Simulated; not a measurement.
# Ga(P,As): Ga8As3P5

A 32-atom cell of Ga(P,As) started in the zinc blende structure, site fractions P 0.625, As 0.375, short-range order -0.02 in the first shell of the mixed sites (0 is random, a negative value favours unlike neighbours), space group Fmm2 at the end, an ordered arrangement that its symmetry holds.

The mixing enthalpy is taken against the end members in the zinc blende type, relaxed in the same cell and mesh.

Level of theory: PBE (plane waves to 420 eV, PAW). Spin–orbit coupling is left out; PBE gaps are too small against experiment. Its k-point mesh 3×3×3, Fermi–Dirac width 0.01 eV.

| Item | Result |
|---|---|
| volume per atom | 21.87 Å³ |
| Ga–P bonds | 2.395 Å on average, from 2.383 to 2.411 (40) |
| As–Ga bonds | 2.468 Å on average, from 2.458 to 2.483 (24) |
| mixing enthalpy per site of the mixed sublattice | 12 meV |
| departure of the mean lattice parameter from Vegard's line | under 0.15 %, inside the noise of the relaxations |
| PBE gap over the mesh and listed points off it | 0.99 eV |

```xyz
32
Lattice="-5.5920 5.5934 5.5934 5.5920 -5.5928 5.5928 5.5920 5.5928 -5.5928" Properties=species:S:1:pos:R:3 pbc="T T T"
Ga     5.5993     2.7126    -2.7946
Ga     5.5588    -0.0403    -0.0360
Ga     5.5588    -2.8324     2.7561
Ga     2.8347     5.6386    -2.7506
Ga     0.0073     0.0018    -0.0838
Ga     2.8811     2.7966     0.0001
Ga     2.8347    -0.0455     2.7509
Ga     5.5993     2.8805     2.7949
Ga     2.8811    -2.7963     5.5930
Ga     0.0073     5.5913     0.0841
Ga    -0.0332     2.8327     2.8370
Ga     2.7839     5.5887     2.8014
Ga    -0.0332     0.0406     5.6291
Ga     2.6998     2.7968     5.5933
Ga    -2.8081     5.5978     2.7923
Ga    -2.8176     2.7968     5.5933
As     1.3968    -1.4072     4.2061
As     6.9887     1.4075     1.3870
As     1.3968     4.1834    -1.3889
P     -1.3975     1.4323     4.2287
As     1.3968     1.4097     1.3892
P      4.1933     4.2275     1.4091
As     4.1960     1.4085     4.2049
P     -4.1730     4.2064     4.1838
P     -1.3987     4.2055     1.4311
P      1.4190     6.9802     1.4099
P      1.3774     4.2048     4.1853
P      4.1933    -4.2052     4.1621
P      1.3774     1.3889     7.0012
As     4.1960     4.1846    -4.2046
P      4.1933     1.3657    -1.4088
P      4.1945    -1.4320     1.3644
```
